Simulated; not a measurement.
Start of a relaxation of (PbTe)6/(SnTe)6 rock salt (001) superlattice on PbTe +3.0%:

```
CELL_PARAMETERS angstrom
      4.78465     0.00000     0.00000
      0.00000     4.78465     0.00000
      0.00000     0.00000    37.81852
ATOMIC_POSITIONS crystal
  Pb 0.00000 0.00000 0.00000
  Te 0.50000 0.50000 0.00000
  Pb 0.50000 0.50000 0.08502
  Te 0.00000 0.00000 0.08502
  Pb 0.00000 0.00000 0.17004
  Te 0.50000 0.50000 0.17004
  Pb 0.50000 0.50000 0.25506
  Te 0.00000 0.00000 0.25506
  Pb 0.00000 0.00000 0.34008
  Te 0.50000 0.50000 0.34008
  Pb 0.50000 0.50000 0.42511
  Te 0.00000 0.00000 0.42511
  Sn 0.00000 0.00000 0.50844
  Te 0.50000 0.50000 0.50844
  Sn 0.50000 0.50000 0.59008
  Te 0.00000 0.00000 0.59008
  Sn 0.00000 0.00000 0.67173
  Te 0.50000 0.50000 0.67173
  Sn 0.50000 0.50000 0.75338
  Te 0.00000 0.00000 0.75338
  Sn 0.00000 0.00000 0.83502
  Te 0.50000 0.50000 0.83502
  Sn 0.50000 0.50000 0.91667
  Te 0.00000 0.00000 0.91667
```

All values below come from PBE (plane waves to 420 eV, PAW). Scalar-relativistic, without spin–orbit coupling. Its k-point mesh 7×7×1, Fermi–Dirac width 0.01 eV.

Held fixed: cell quantities a, b, angles; free forces relaxed under 0.02 eV/Å.

Q: What does it relax into, and how much energy is released?

A: The energy falls by 0.232 eV, and the end has space group P4/nmm, which the start had and the run cannot lower.

```
CELL_PARAMETERS angstrom
      4.78465     0.00000     0.00000
      0.00000     4.78465     0.00000
      0.00000     0.00000    38.78907
ATOMIC_POSITIONS crystal
  Pb 0.00000 0.00000 0.00183
  Te 0.50000 0.50000 0.00109
  Pb 0.50000 0.50000 0.08588
  Te 0.00000 0.00000 0.08614
  Pb 0.00000 0.00000 0.17044
  Te 0.50000 0.50000 0.17022
  Pb 0.50000 0.50000 0.25467
  Te 0.00000 0.00000 0.25489
  Pb 0.00000 0.00000 0.33923
  Te 0.50000 0.50000 0.33896
  Pb 0.50000 0.50000 0.42328
  Te 0.00000 0.00000 0.42402
  Sn 0.00000 0.00000 0.50679
  Te 0.50000 0.50000 0.50733
  Sn 0.50000 0.50000 0.58917
  Te 0.00000 0.00000 0.58898
  Sn 0.00000 0.00000 0.67143
  Te 0.50000 0.50000 0.67158
  Sn 0.50000 0.50000 0.75368
  Te 0.00000 0.00000 0.75353
  Sn 0.00000 0.00000 0.83594
  Te 0.50000 0.50000 0.83613
  Sn 0.50000 0.50000 0.91831
  Te 0.00000 0.00000 0.91778
```
